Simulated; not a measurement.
rock salt NaI, (110) cell, strained to KBr (held in plane at the lattice of KBr): strain +2.64 and +2.64 % in plane, -1.79 % along the normal after relaxing.

```yaml
crystal:
  lattice:
    - [4.73940, 0.00000, 0.00000]
    - [0.00000, 6.70252, 0.00000]
    - [0.00000, 0.00000, 4.53497]
  atoms:
    - { symbol: Na, position: [0.00000, 0.00000, 0.00000] }
    - { symbol: I, position: [0.00000, 0.50000, 0.00000] }
    - { symbol: Na, position: [0.50000, 0.50000, 0.50000] }
    - { symbol: I, position: [0.50000, 0.00000, 0.50000] }
```

Methods: PBE (plane waves to 420 eV, PAW); r2SCAN (plane waves to 500 eV, PAW); PBE with spin-orbit coupling (plane waves to 420 eV, PAW); HSE06 (plane waves to 420 eV, PAW). Geometries and values that name no level are of the first. Values not marked SOC have no spin–orbit coupling; PBE gaps are too small against experiment. Its k-point mesh 7×5×7, Fermi–Dirac width 0.01 eV. HSE06 ran on meshes of its own (4×3×5); its edges and gaps are taken over the mesh and over extra points off it, mostly where PBE has its edges.

All levels ran on one geometry.

```json
[
 {"level": "PBE", "mesh": "7×5×7", "gap (eV)": "3.39", "valence edge over the mean potential (eV)": "-1.41", "conduction edge (eV)": "1.99"},
 {"level": "r2SCAN", "mesh": "7×5×7", "gap (eV)": "4.15", "valence edge over the mean potential (eV)": "-1.74", "conduction edge (eV)": "2.42"},
 {"level": "HSE06", "mesh": "4×3×5", "gap (eV)": "(withheld)", "valence edge over the mean potential (eV)": "(withheld)", "conduction edge (eV)": "(withheld)"},
 {"level": "PBE+SOC", "mesh": "7×5×7", "gap (eV)": "3.09", "valence edge over the mean potential (eV)": "-1.10", "conduction edge (eV)": "1.99"}
]
```

**Question.** Complete the blanks.

**Answer.** 
- HSE06, gap (eV): 4.41
- HSE06, valence edge over the mean potential (eV): -2.10
- HSE06, conduction edge (eV): 2.30
